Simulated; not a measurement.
Starting structure for H on the 1x1 (111) surface of rock-salt TiN (cut with top plane N), one in a 2x1 cell, started at a bridge site midway between two top N atoms.

Host crystal: rock-salt TiN, a metal or without a clear band gap (PBE).

```
CELL_PARAMETERS angstrom
      6.00603     0.00000     0.00000
     -1.50151     2.60069     0.00000
      0.00000     0.00000    26.50000
ATOMIC_POSITIONS crystal
  N  0.33333 0.33333 0.37010
  N  0.83333 0.33333 0.37010
  Ti 0.16667 0.66667 0.39923
  Ti 0.66667 0.66667 0.39923
  N  0.00000 0.00000 0.45713
  N  0.50000 0.00000 0.45713
  Ti 0.33333 0.33333 0.50000
  Ti 0.83333 0.33333 0.50000
  N  0.16667 0.66667 0.54287
  N  0.66667 0.66667 0.54287
  Ti 0.00000 0.00000 0.60077
  Ti 0.50000 0.00000 0.60077
  N  0.33333 0.33333 0.62990
  N  0.83333 0.33333 0.62990
  H  0.08333 0.83333 0.66688
```

These are PBE (plane waves to 420 eV, PAW) values and carry that method's errors.

Slab: 15 atoms, 6.9 Å thick at the start under the adsorbate (thin: gaps and levels are the slab's own); k 5x10x1, smearing 0.1 eV, dipole-corrected; 6 atoms held, the rest relaxed; no symmetry held; no spin, no spin-orbit, no U, no dispersion correction. Held atoms (counted from 1): 1, 2, 3, 4, 5, 6.

Problem. Which atoms move most when this structure relaxes, how far, and what energy is gained?

Solution. the energy falls by 2.76 eV. At the end H is bonded to one of the two N atoms it started between; the start is nearly symmetric between them, so a move to the other would be an equally good answer. In PBE it is, or lies within 0.03 eV of, the lowest of the starts that converged. Moves over a fifth of the largest (Å, atoms counted from 1):

```json
[
 {"atom": "H15", "Δx": "0.78", "Δy": "1.31", "Δz": "0.15"}
]
```

Path of the relaxation:

```
step  E − E_final (eV)  largest force component (eV/Å)
----  ----------------  ------------------------------
1                2.762                           1.747
3                1.775                           1.062
5                1.137                           1.467
7                0.560                           1.102
9                0.240                           0.744
11               0.057                           0.576
13               0.003                           0.219
15               0.000                           0.024
```
